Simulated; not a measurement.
TiAl: response to strain

The parent structure is TiAl (space group P4/mmm, No. 123; relaxed with 0.1 eV smearing).

```xyz
2
Lattice="2.8241 0.0000 0.0000 0.0000 2.8241 0.0000 0.0000 0.0000 4.0748" Properties=species:S:1:pos:R:3 pbc="T T T"
Ti     0.0000     0.0000     0.0000
Al     1.4120     1.4120     2.0374
```

Cartesian axes are those of the cell as printed.

Strains are applied to the cell and any free atomic positions relax.

The values are results of PBE, no spin-orbit coupling, not measurements.

Notes on the quantities. pressure: mean of the normal stresses, compression positive; energy relative to the base: free energy F.

| case | pressure | energy relative to the base | shortest interatomic distance |
|---|---|---|---|
| base | 0.0 GPa | 0 meV/atom | 282.4 pm |
| uniaxial strain ε_xx = −3.00 % | 3.7 GPa | +9.7 meV/atom | 273.9 pm |
| uniaxial strain ε_xx = −2.50 % | 3.0 GPa | +6.6 meV/atom | 275.3 pm |
| uniaxial strain ε_xx = −1.00 % | 1.2 GPa | +1.0 meV/atom | 279.6 pm |
| uniaxial strain ε_xx = −0.50 % | 0.6 GPa | +0.3 meV/atom | 281.0 pm |
| uniaxial strain ε_xx = +0.50 % | -0.6 GPa | +0.3 meV/atom | 282.4 pm |
| uniaxial strain ε_xx = +1.00 % | -1.1 GPa | +1.0 meV/atom | 282.4 pm |
| uniaxial strain ε_xx = +1.50 % | -1.6 GPa | +2.2 meV/atom | 282.4 pm |
| uniaxial strain ε_xx = +2.50 % | -2.6 GPa | +5.9 meV/atom | 282.4 pm |
| uniaxial strain ε_xx = +3.00 % | -3.1 GPa | [?] | 282.4 pm |

Task: What belongs in the blank?

Result: 
- uniaxial strain ε_xx = +3.00 %, energy relative to the base: +8.4 meV/atom

Stability against distortions was not tested. The final runs are not spin-polarised.
